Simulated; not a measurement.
Structures of equal composition on the (100) surface of rock-salt TiC: Ta on all Ti sites of the second plane; Ta on all Ti sites of the top plane. The slabs share one bottom face, and each structure is named by its start. These are constructed structures in small cells; real faces may alloy, dewet or reconstruct in larger ones, and not all known structures of the face are among them. Slabs of about 10 Å with all that they carry, Fermi-Dirac smearing of 0.1 eV. Bottom of the slabs: a bare face, its two planes held. Relaxed from the named starts with such symmetry as they have, on meshes of like density; energies extrapolated to zero smearing; no spin-orbit coupling, no U. Spin-polarised runs, if any, are marked in brackets, and their order is one that fits the cell; the others ran without spin.

Host crystal: rock-salt TiC, a metal or without a clear band gap (PBE).

Computed with r2SCAN, at the PBE geometry (plane waves to 500 eV, PAW).

Task: Rank these by energy per 1x1 cell (lowest first), as r2SCAN, at the PBE geometry gives it.

Result: Ta on all Ti sites of the top plane (0.000 eV), Ta on all Ti sites of the second plane (0.202 eV)
